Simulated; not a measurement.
Start from AlN in the wurtzite structure (space group P6_3mc, No. 186; a = 3.1138 Å, c = 4.9836 Å).

The other end (x = 1) is GaN in the wurtzite structure (space group P6_3mc, No. 186): 11.37 Å³/atom, gap 1.88 eV.

Computed with PBEsol (plane waves to 420 eV, PAW, scalar-relativistic without spin-orbit coupling).

Base values:

| Property | Result |
|---|---|
| Gap character | direct at Γ |
| Band gap | 4.09 eV |

Modification: Ga replaces 25.0 % of the Al, ordered in a cell of 8 atoms (starting symmetry P3m1) and fully relaxed.

Starting cell:

```
Al3GaN4
1.0
   -1.56811    -2.71605     0.00000
   -1.56811     2.71605     0.00000
    0.00000     0.00000   -10.03886
Al Ga N
3 1 4
Cartesian
 -1.56811  -0.90535  -5.03746
 -1.56811  -0.90535  -0.01803
 -1.56811   0.90535  -7.54718
 -1.56811   0.90535  -2.52775
 -1.56811  -0.90535  -8.13955
 -1.56811  -0.90535  -3.12012
 -1.56811   0.90535  -5.62983
 -1.56811   0.90535  -0.61040
```

Problem. How does this affect the gap character and band gap?

Solution. The gap character (in this cell's own zone, which can be folded) stays direct at Γ; the band gap falls by 0.816 eV to 3.28 eV.

Each cell is one ordered arrangement of few atoms, which overstates ordering effects compared with a random alloy. Stability against distortions was not tested. Labels are those of the standard path for the cell's own space group.

The program is a code for electronic structure.
